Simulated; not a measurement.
Consider a (001) superlattice of 6 layers of CaO and 6 of ZrC (both in the rock salt type), in-plane lattice that of CaO; the cell holds Ca6O6Zr6C6. ZrC is a metal, and barriers are from its Fermi level to the edges of the other layer.

These are PBE (plane waves to 420 eV, PAW) values and carry that method's errors. No spin–orbit coupling. Its k-point mesh 11×11×2, Fermi–Dirac width 0.05 eV.

**Question.** Predict its period and band alignment.

**Answer.** 
```
Item                                                                                   Result
----------------------------------------------------------------------  ---------------------
period                                                                                28.60 Å
in-plane lattice vector                                                               3.416 Å
strain of bulk ZrC held on this lattice, in plane and along the normal  +2.60 %, then -1.13 %
hole barrier (PBE)                                                                    2.27 eV
electron barrier (PBE)                                                                1.39 eV
```
